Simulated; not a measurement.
The starting structures come from a database of crystals and need not be the phases stable at ambient conditions.

By PBEsol, the system below comes out a metal.

```
Al2Cu
1.0
    2.89131     0.00000     0.00000
    0.00000     4.10518     0.00000
    0.00000     0.00000     4.10518
Al Cu
2 1
Direct
  0.50000   0.00000   0.50000
  0.50000   0.50000   0.00000
  0.00000   0.00000   0.00000
```

Space group of this cell: P4/mmm. The cell is taken as given; by PBEsol its mean pressure is -2.4 GPa.

The current flows along the normal of the first two printed cell vectors, the (100) plane of the conventional cell. No spin-orbit coupling; the value is a mean over 0.1 eV about the Fermi level.

### Question
Estimate the ballistic conductance per area that PBEsol returns for this system.

### Answer
0.74 × 10¹⁵ S/m² for both spins.
